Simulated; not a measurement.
The parent structure is BAs in the zinc blende structure (space group F-43m, No. 216).

```xyz
2
Lattice="0.0000 2.4047 2.4047 2.4047 0.0000 2.4047 2.4047 2.4047 0.0000" Properties=species:S:1:pos:R:3 pbc="T T T"
As     3.6070     3.6070     3.6070
B      0.0000     0.0000     0.0000
```

Cartesian axes are those of the cell as printed.

Level of theory: PBE, no SOC, earlier PAW set.

Before the change:

```
Quantity                            Result
---------------------  -------------------
Valence-band top at Γ  0.00, 0.00, 0.00 eV
Band gap                           1.21 eV
```

Now apply this change: strain tensor (xx, yy, zz, yz, xz, xy) = (+1.33, +0.18, +0.74, −0.59, +0.00, +0.59) %; the atoms relax in the strained cell.

**Question.** What does the calculation give for the valence-band top at Γ, hole mass, stress, band gap and energy relative to the base after the change?

**Answer.** The valence-band top at Γ (three highest levels, from the VBM) changes from 0.00, 0.00, 0.00 eV to 0.00, -0.10, -0.15 eV; the hole mass (principal values) is 0.13, 0.27, 0.69 mₑ (at Γ); the stress (xx, yy, zz, yz, xz, xy; compression positive) is (-3.94, -1.65, -2.75, 1.65, 0.00, -1.61) GPa; the band gap decreases by 0.13 eV to 1.08 eV; the energy grows by 5.1 meV/atom.

Effective masses come from finite differences of ±0.01 Å⁻¹. Whether these cells are dynamically stable was not tested.
